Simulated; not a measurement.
A self-consistent single point of TaN (P6/mmm, 6 atoms in the cell) with the unnamed code.

Method of the run: LDA (PW92), PAW files made with PBE (plane waves; the unnamed code).

```
TaN
1.0
    5.27683     0.00000     0.00000
   -2.63842     4.56987     0.00000
    0.00000     0.00000     2.93891
Ta N
3 3
Direct
  0.00000   0.00000   0.00000
  0.66667   0.33333   0.50000
  0.33333   0.66667   0.50000
  0.00000   0.50000   0.00000
  0.50000   0.00000   0.00000
  0.50000   0.50000   0.00000
```

Reference input (self-consistent single point, DFT, PBEsol, plane waves, PAW files made with PBE): basis.ecutwfc = 420 eV; kpoints.mp_grid.grid = 6 6 9; hamiltonian.xc = pbesol; hamiltonian.pseudopotentials = {kind: paw} (an earlier, softer set of the program's PAW files); scf.occupations.method = gaussian; scf.occupations.width = 0.1 eV. This run's input differs from it in these lines:

Unnamed-code input:
```diff
@@ -17,3 +17,3 @@
 hamiltonian:
-  xc: pbesol
+  xc: lda
   pseudopotentials: { paw: { folder: ./paw }, kind: paw }
```

Output (repeated stretches shortened):

```
SCF iter   1: F=—  HF=-30178.240302 eV  |F-HF|=—  |Δ(HF+E_count)|=         —  Δρ=7.05e-2  dr2=4.63e0  ethr=3.10e-3  ⟨swp⟩=4.7  Hψ=4585  notcnv=0
all-band conjugate gradients solve this SCF's bands
preconditioner: auto → Kerker (q_TF=auto, 2.607 Å⁻¹)
SCF iter   2: F=—  HF=-30177.311863 eV  |F-HF|=—  |Δ(HF+E_count)|=   9.28e-1  Δρ=3.41e-2  dr2=8.64e-1  ethr=3.10e-3  ⟨swp⟩=2.0  Hψ=2040  notcnv=0  defer=52
   [... lines left out ...]
SCF iter   5: F=—  HF=-30177.086342 eV  |F-HF|=—  |Δ(HF+E_count)|=   2.79e-3  Δρ=1.11e-3  dr2=7.73e-4  ethr=2.09e-5  ⟨swp⟩=2.0  Hψ=1312  notcnv=0  defer=49
SCF iter   6: F=—  HF=-30177.086098 eV  |F-HF|=—  |Δ(HF+E_count)|=   2.44e-4  Δρ=2.21e-4  dr2=4.63e-5  ethr=1.43e-6  ⟨swp⟩=2.2  Hψ=1528  notcnv=0  defer=49
SCF iter   7: F=—  HF=-30177.086088 eV  |F-HF|=—  |Δ(HF+E_count)|=   1.04e-5  Δρ=5.42e-5  dr2=2.25e-6  ethr=8.58e-8  ⟨swp⟩=2.0  Hψ=1632  notcnv=0  defer=50
SCF iter   8: F=-30177.086087 eV  HF=-30177.086087 eV  |F-HF|=3.53e-8  |Δ(HF+E_count)|=   4.96e-7  Δρ=8.84e-6  dr2=5.36e-8  ethr=1.85e-10  ⟨swp⟩=8.7  Hψ=5535  notcnv=0
SCF 1 converged in 8 iterations: F = -30177.086087 eV  dr2 = 5.36e-8
Free energy (F): -30177.086087 eV
Internal energy: -30177.082405 eV  (E = F + TS)
E sigma→0 (E₀):  -30177.084246 eV
Entropy (-TS):   -0.003682 eV (-0.614 meV/atom)
Fermi energy:    18.036058 eV
--- Forces (eV/Å), atoms counted from 1 ---
  atom   1  Ta     0.00000000    -0.00000000     0.00000000
   [... zero for the other atoms too ...]
--- Stress (GPa, compression-positive) ---
      -16.386987       0.000000       0.000000
       -0.000000     -16.386987       0.000000
        0.000000       0.000000     -19.657045
  P = ⅓ Tr σ = -17.4770 GPa (-174.770 kbar)
  The stress holds the Pulay correction. Without it, at fixed plane waves, as pw.x and ABINIT print it: P = -17.8020 GPa
```

The run converged in 8 iterations. Against the reference run the pressure goes from -11.74 to -17.48 GPa.

The starting cell comes from a database of computed structures (which also holds hypothetical and non-ambient phases and stackings), without a prior relaxation at this level. Its lattice was rescaled by a random factor within 2.5 % of one. Spin polarisation is off. With a pressure of about -17 GPa the cell is away from its equilibrium volume at this level. The unnamed code's pressure includes its estimate of the finite-basis (Pulay) stress.
